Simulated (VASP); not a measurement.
## InAs: transverse stress against strain

InAs (zinc blende, F-43m, 28.236 Å³/atom and stress up to 0.02 GPa in the relaxed cell, cube axes along x, y and z) under a strain ε along a cube axis (axis z), the other axes held. PBEsol in VASP (plane waves, PAW), 480 eV, 10×10×10 Γ-centred mesh, Methfessel-Paxton smearing 0.10 eV; ions are relaxed, or left where forces stay under 0.02 eV/Å, within the symmetry of each cell. Stress is positive for a compressed cell.

Here s stands for strain and y for stress xx.

| strain (%) | stress xx (GPa) |
|---|---|
| -1.50 | 0.72 |
| -1.00 | 0.48 |
| -0.50 | 0.24 |
| 0.00 | 0.02 |
| 0.50 | -0.20 |
| 1.00 | -0.41 |
| 1.50 | -0.62 |
| 3.00 | ? |

Fit y of the 7 rows that show it with a straight line. Means: s 0, y 0.033. About the means, the sum of products is -3.1200 and the sum of squares of s is 7.0000; the slope is their ratio. Least squares gives y = 0.033 - 0.4457·s. Residuals (row less fit): 0.018, 0.001, -0.016, -0.013, -0.010, 0.003, 0.016; standard error 0.015 (degrees of freedom: 5). The slope gives the elastic constant C12 = 44.6 ± 0.6 GPa (± standard error of the fit, which holds the terms cut off).

Problem. What does the fit predict for y at s = 3.00, and how far is the calculated value from it?

Solution. y = 0.033 - 0.4457 × 3.0 = -1.304 GPa. The calculation gives -1.17 GPa, 0.134 GPa above the prediction (7.1 % of the range of y in the table). The row lies outside the fitted rows, so this is an extrapolation. From the scatter of the fitted rows alone, a prediction at this place has a standard error of 0.023 GPa, so the miss is 5.8 times that.

A polynomial of degree 2 through the 12 other runs of the series gives -1.17 there, so most of the miss is curvature that the fit leaves out. This level leaves no gap over 0.05 eV at strain -1.00, -0.50, 0.00, 0.50, 1.00, 1.50, 3.00 %. Rows are the converged runs of the series near zero and its far end, less any whose ions stayed unrelaxed beside relaxed ones; series whose fitted rows scatter by over a few per cent of the range, as at a crossing or softening among them, aren't shown in this form. Most that stay on the fit to the last digits aren't either.
